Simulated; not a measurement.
# How far PBE and PBEsol part for RuO2, strain tensor (xx, yy, zz, yz, xz, xy) = (−0.10, +2.65, −1.04, −1.51, +0.37, −0.69) %

Take RuO2 in the rutile structure (space group P4_2/mnm, No. 136; a = 4.523 Å, c = 3.119 Å) as the base. Axes: x, y, z lie along a, b, c of the conventional cell.

(Cell as relaxed with PBE.)

Levels (PAW): PBE (420 eV, no SOC); PBEsol (420 eV, no spin-orbit coupling).

Each level relaxes its own structure.

```json
[
 {"base": "volume per atom", "PBE": "10.64 Å³", "PBEsol": "10.28 Å³"},
 {"base": "lattice parameter a", "PBE": "4.523 Å", "PBEsol": "4.466 Å"},
 {"base": "band gap", "PBE": "zero", "PBEsol": "zero"}
]
```

Now apply this change: the symmetric strain tensor [-0.0010 -0.0069 0.0037; -0.0069 0.0265 -0.0151; 0.0037 -0.0151 -0.0104], atoms relaxed at fixed cell.

| quantity | PBE | PBEsol |
|---|---|---|
| shortest interatomic distance | 1.961 Å | 1.938 Å |
| energy relative to the base (free energy F) | +9.6 meV/atom | +9.7 meV/atom |
| largest internal atomic displacement | 0.028 Å | 0.031 Å |

PBE's shortest interatomic distance lies 0.023 Å above PBEsol's (1.2 %). Neither level is exact; PBEsol is the comparison here, not a measurement.

Without a gap, meshes like the base's 10×10×15 leave anisotropic stresses uncertain by several tenths of a GPa, and small strain energies with them. Whether these cells are dynamically stable was not tested. No Hubbard U is applied, and correlation can decide whether such a compound is a metal. All final runs are without spin polarisation.
